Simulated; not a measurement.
Cost and result by functional for the adsorption energy of N on monolayer 1H MoS2, one in a 3x3 cell, started at the site 'top S', in the program (plane waves, PAW). Single points on the PBE structure, on one kind of machine; costs are rough ratios of the slab run's core time (references not counted) to the cheapest single point. r2SCAN's cost holds its higher cutoff (500 against 420 eV). Differences are taken against r2SCAN for comparison alone: no measured value is at hand, so the table doesn't rank accuracy. The points keep PBE's geometry, so the relaxation of a polaron and the settling of charge on one site are left out.

Host crystal: monolayer 1H MoS2, with a band gap (PBE, scalar-relativistic without spin-orbit coupling).

Set-up: 28 atoms; mesh 2x2x1; 0.01 eV smearing; dipole correction on; 1 atoms held, the rest relaxed; held to the part of the start's symmetry that mesh and held atoms allow; spin-polarised, ending with about 1.0 μB a cell; orders that need a larger cell were not tried, no spin-orbit, no U, no dispersion correction. At the end it is bonded to S. In PBE it is, or lies within 0.03 eV of, the lowest of the starts that converged. These notes are the PBE run's. RPBE: The program's check for a lower electronic state was not made. r2SCAN: The program's check for a lower electronic state was not made. Adsorption energies are against ½ N2(g). A negative adsorption energy means that the adsorbate is more stable on the surface than in its reference.

| functional | relative cost | adsorption energy (eV) | less r2SCAN (eV) |
|---|---|---|---|
| RPBE | 1 | 3.88 | 0.13 |
| r2SCAN | 2 | 3.75 | 0.00 |
| PBE (the relaxed run's value) | – | 3.77 | 0.02 |

The values span 0.13 eV, while the single points' costs differ by a factor of roughly 2. Differences are of unrounded values.

The program is a first-principles code.
